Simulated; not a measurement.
Surface energy of the (101) surface of C54 TiSi2 in its 1x1 cell (cut with top plane 4 Si + 2 Ti, bottom plane 4 Si + 2 Ti), outermost plane spacing 2.10 Å in the ideal cut, worked from total energies, which count from the potentials' own zero.

Calculation: LDA, at the PBE geometry (plane waves to 420 eV, PAW).

Slab: 36 atoms, Si24Ti12, 10.5 Å thick at the start (thin: gaps and levels are the slab's own); k 8x5x1, smearing 0.1 eV, dipole-corrected; single point; on the structure that PBE left under its start's symmetry; no spin, no spin-orbit, no U.

```tsv
quantity	value
slab, Si24Ti12	-44023.9462 eV
bulk cell, Si4Ti2, on the slab's in-plane mesh	-7339.1248 eV
area of one face	40.597 Å²
```

Task: What surface energy follows, as the mean over the slab's two faces?

Result: the slab holds N = 6 bulk cells, so E(slab) − N·E(bulk) = 10.803 eV. Divided by 2A = 81.19 Å² this is 133.0 meV/Å², and with 1 eV/Å² = 16.02 J/m², γ = 2.13 J/m².
